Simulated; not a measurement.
**Pt: response to strain**

Take Pt in the fcc (Cu type) structure (space group Fm-3m, No. 225; a = 3.9198 Å; relaxed with 0.1 eV smearing) as the base. Axes: x, y, z lie along the cube axes.

Strains are applied to the cell and any free atomic positions relax; under biaxial strain the out-of-plane vector relaxes too.

The values are results of PBEsol/PAW, no SOC, not measurements.

Candidates:
(a) biaxial strain +1.67 %, plane normal [111], relaxed out of plane
(b) biaxial strain +0.42 %, plane normal [111], relaxed out of plane
(c) biaxial strain −0.42 %, plane normal [111], relaxed out of plane
(d) biaxial strain +2.50 %, plane normal [111], relaxed out of plane

Notes on the quantities. in-plane stress: mean in-plane stress (compression positive).

Order them by in-plane stress, highest first.

(c) biaxial strain −0.42 %, plane normal [111], relaxed out of plane (+1.6 GPa), (b) biaxial strain +0.42 %, plane normal [111], relaxed out of plane (-1.5 GPa), (a) biaxial strain +1.67 %, plane normal [111], relaxed out of plane (-5.6 GPa), (d) biaxial strain +2.50 %, plane normal [111], relaxed out of plane (-8.0 GPa)

Stability against distortions was not tested. All final runs are without spin polarisation. Pt lies near a magnetic instability that expansion can trigger; it was not tested.
